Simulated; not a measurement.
Start from CdS in the zinc blende structure (space group F-43m, No. 216; a = 5.9266 Å). Axes: x, y, z lie along the cube axes.

Level of theory: PBE, no SOC.

The change: a pure shear with ε_xy = ε_yx = -0.0095, atoms relaxed at fixed cell.

Question: Predict the stress tensor and what it implies for the stiffness.

Answer: Stress of the strained cell less that of the base (GPa, compression positive):
```
   0.00    0.49    0.00
   0.49    0.00    0.00
   0.00    0.00    0.00
```

Then −Δσ/γ with γ = 2ε = -0.0190 gives relaxed-ion elastic constants: C66 ≈ 26 GPa.

No phonon test of stability was made.
